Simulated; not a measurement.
A 96-atom cell of Na on the Ga site in wurtzite GaN, charge −1, off equilibrium (a step of a relaxation). Level of theory: PBE, PAW (plane waves to 420 eV). 2×2×2 shifted k-points, spin-polarised from a moment of 1 μB. The relaxation began from the geometry relaxed at the charge before, with small random moves. Other starts of this defect can end lower.

```
96
Lattice="9.655 0.000 0.000 0.000 11.149 0.000 0.000 0.000 10.486" Properties=species:S:1:pos:R:3 pbc="T T T"
Na     0.006     1.893     5.206
Ga    -0.035     3.730     2.643
Ga     1.654     0.925     2.633
Ga     1.577     4.673     5.198
N     -0.030     1.873     1.980
N      0.004     3.987     4.490
N      1.780     0.805     4.546
N      1.625     4.653     1.960
Ga    -0.002     1.851    10.468
Ga    -0.035     3.703     7.876
Ga     1.567     0.942     7.904
Ga     1.610     4.641    10.491
N      0.005     1.817     7.460
N      0.002     3.744     9.875
N      1.626     0.905     9.872
N      1.607     4.628     7.251
Ga     0.004     7.431     5.233
Ga    -0.002     9.286     2.627
Ga     1.610     6.489     2.637
Ga     1.613    10.194     5.207
N      0.004     7.417     1.979
N     -0.028     9.303     4.599
N      1.641     6.539     4.604
N      1.603    10.187     1.957
Ga     0.003     7.430    10.487
Ga     0.000     9.294     7.854
Ga     1.610     6.498     7.856
Ga     1.608    10.209    10.492
N     -0.001     7.421     7.220
N      0.004     9.277     9.828
N      1.614     6.501     9.835
N      1.583    10.212     7.202
Ga     3.161     1.829     5.230
Ga     3.210     3.702     2.628
Ga     4.831     0.937     2.649
Ga     4.826     4.610     5.242
N      3.234     1.860     1.957
N      3.248     3.711     4.594
N      4.831     0.937     4.607
N      4.827     4.637     1.970
Ga     3.228     1.848    10.493
Ga     3.205     3.705     7.854
Ga     4.830     0.926     7.855
Ga     4.826     4.632    10.492
N      3.231     1.852     7.189
N      3.218     3.710     9.825
N      4.827     0.925     9.834
N      4.828     4.639     7.221
Ga     3.236     7.427     5.244
Ga     3.214     9.291     2.641
Ga     4.828     6.488     2.622
Ga     4.824    10.233     5.224
N      3.219     7.430     1.977
N      3.245     9.255     4.606
N      4.832     6.473     4.600
N      4.830    10.216     1.977
Ga     3.218     7.431    10.493
Ga     3.222     9.292     7.862
Ga     4.823     6.490     7.870
Ga     4.831    10.222    10.494
N      3.224     7.428     7.224
N      3.226     9.284     9.839
N      4.832     6.489     9.841
N      4.832    10.214     7.217
Ga     6.471     1.859     5.217
Ga     6.442     3.703     2.633
Ga     8.050     0.896     2.662
Ga     8.061     4.667     5.193
N      6.424     1.859     1.963
N      6.451     3.683     4.622
N      7.898     0.803     4.512
N      8.029     4.652     1.961
Ga     6.428     1.846    10.489
Ga     6.443     3.707     7.856
Ga     8.082     0.917     7.908
Ga     8.043     4.649    10.491
N      6.424     1.870     7.196
N      6.435     3.709     9.825
N      8.026     0.909     9.878
N      8.022     4.657     7.195
Ga     6.419     7.429     5.246
Ga     6.436     9.284     2.634
Ga     8.046     6.496     2.637
Ga     8.059    10.211     5.238
N      6.426     7.425     1.973
N      6.406     9.246     4.601
N      8.020     6.544     4.600
N      8.046    10.182     1.958
Ga     6.434     7.422    10.490
Ga     6.435     9.290     7.865
Ga     8.043     6.490     7.860
Ga     8.046    10.201    10.493
N      6.430     7.422     7.222
N      6.425     9.275     9.836
N      8.044     6.504     9.842
N      8.020    10.182     7.234
```

Q: Which atoms (counted from 1) feel the largest forces, and how much energy is released by the end of this relaxation?

A: 
```tsv
atom	Fx	Fy	Fz	size (eV/Å)
Ga11	1.08	-0.49	-0.34	1.24
Ga33	0.95	0.59	0.45	1.21
Ga67	-0.20	0.11	-1.18	1.20
Ga4	0.80	-0.09	0.80	1.14
N13	-0.45	0.95	-0.28	1.09
Ga75	-0.85	-0.14	-0.36	0.93
```
Relaxation lowers the energy by 0.44 eV.
